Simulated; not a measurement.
**Pressure series in Mg2Ge**

Consider Mg$_{2}$Ge in the anti-fluorite structure (space group Fm-3m, No. 225).

```
CELL_PARAMETERS angstrom
      0.00000     3.18355     3.18355
      3.18355     0.00000     3.18355
      3.18355     3.18355     0.00000
ATOMIC_POSITIONS crystal
  Ge 0.00000 0.00000 0.00000
  Mg 0.25000 0.25000 0.25000
  Mg 0.75000 0.75000 0.75000
```

Cell and atoms are relaxed at each pressure.

The values are results of r2SCAN, no spin-orbit coupling, not measurements.

Candidates:
(a) pressure 3 GPa
(b) pressure 0.3 GPa
(c) pressure 7.5 GPa

For the base:

The band gap is 0.44 eV.

Order them by band gap, lowest first.

(c) pressure 7.5 GPa (0.34 eV), (a) pressure 3 GPa (0.40 eV), (b) pressure 0.3 GPa (0.43 eV)

Load acts through the strain it causes; cell and atoms are relaxed under it. Whether these cells are dynamically stable was not tested. No other phases were tried under pressure.
